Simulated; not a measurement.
Adsorption energy and surface dipole of H on the 1x1 (0001) surface of TiB2 (cut with top plane 2 B), one in a 2x2 cell, started at the site 'hollow B', worked from the runs' numbers; total energies count from the potentials' own zero.

These are PBE (plane waves to 420 eV, PAW) values and carry that method's errors.

Model: 45-atom slab, 9.5 Å thick at the start under the adsorbate (thin: gaps and levels are the slab's own), 5x5x1 mesh, Fermi-Dirac 0.1 eV, dipole correction, 20 atoms held, the rest relaxed; held to the start's symmetry, so lower structures may exist; no spin, no spin-orbit, no U, no dispersion correction. At the end it is bonded to B. In PBE it is, or lies within 0.03 eV of, the lowest of the starts that converged.

```csv
quantity,value
slab with the adsorbate,-35028.676 eV
"clean slab, same cell and mesh",-35011.916 eV
"reference, ½ H2(g)",-15.872 eV
area of the cell,31.85 Å²
change of the step from the bottom to the top vacuum level,-0.388 eV
```

### Question
What is the adsorption energy against this reference?

### Answer
E(slab + adsorbate) − E(slab) − E(reference) = -0.89 eV, so in this state the adsorbate is more stable than in the reference, at a coverage of 3.14 a nm².

### Question
What dipole does adsorption add to the slab along the outward normal (Helmholtz relation, ε₀ = 0.005526 e/(V·Å))?

### Answer
p = −ε₀·A·ΔV = 0.068 e·Å = 0.33 D; its positive end points to the vacuum, which lowers the vacuum level.
